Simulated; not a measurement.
Consider LaMoN₃ (space group R3c, No. 161; a cell from a computed database, its experimental status unchecked).

```yaml
crystal:
  lattice:
    - [2.82514, 1.63110, 4.59178]
    - [-2.82514, 1.63110, 4.59178]
    - [0.00000, -3.26219, 4.59178]
  atoms:
    - { symbol: La, position: [0.74212, 0.74212, 0.74212] }
    - { symbol: La, position: [0.24212, 0.24212, 0.24212] }
    - { symbol: Mo, position: [0.48964, 0.48964, 0.48964] }
    - { symbol: Mo, position: [0.98964, 0.98964, 0.98964] }
    - { symbol: N, position: [0.81551, 0.70794, 0.26311] }
    - { symbol: N, position: [0.26311, 0.81551, 0.70794] }
    - { symbol: N, position: [0.70794, 0.26311, 0.81551] }
    - { symbol: N, position: [0.76311, 0.20794, 0.31551] }
    - { symbol: N, position: [0.20794, 0.31551, 0.76311] }
    - { symbol: N, position: [0.31551, 0.76311, 0.20794] }
```

Cartesian axes are those of the cell as printed.

Calculations: PBEsol, no spin-orbit coupling.

For the base:

The pressure is 0.00 GPa and the band gap is 1.07 eV.

The change: a pure shear with ε_xz = ε_zx = -0.0347, atoms relaxed at fixed cell.

Question: What happens to the energy relative to the base?

Answer: The energy rises by 8.8 meV/atom.

Question: What happens to the pressure?

Answer: The pressure (mean of the normal stresses, compression positive) goes from zero to 1.42 GPa.

Question: Predict the new band gap.

Answer: The band gap falls by 0.64 eV to 0.43 eV.

The cells carry an imposed strain or load. Whether these cells are dynamically stable was not tested.
